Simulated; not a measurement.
**H2O on monolayer 1H MoS2, one in a 3x3 cell, started at the site 'top S'**

Host crystal: monolayer 1H MoS2, with a band gap (PBE, scalar-relativistic without spin-orbit coupling).

Calculation: HSE06, at the PBE geometry (plane waves to 420 eV, PAW).

Slab: 30 atoms; k 2x2x1, smearing 0.01 eV, dipole-corrected; single point; no symmetry held, on the structure that PBE left; no spin, no spin-orbit, no U, no dispersion correction. At the end no host atom lies within bonding distance. In PBE it is, or lies within 0.03 eV of, the lowest of the starts that converged; the order may differ at this level.

```
Item                                                                                                                    Value
--------------------------------------------------------------------------------------  -------------------------------------
adsorption energy against H2O(g) at the same level                                                                  -0.013 eV
change of the step from the bottom to the top vacuum level, against the clean slab                                   0.005 eV
height of the binding atom over the mean of the host atoms within 0.3 Å of the top one                                3.829 Å
nearest host atoms of the binding atom                                                  S at 3.84 Å, S at 4.83 Å, S at 4.86 Å
cost                                                                                                  roughly 90 core-minutes
```

A negative adsorption energy means that the adsorbate is more stable on the surface than in its reference.
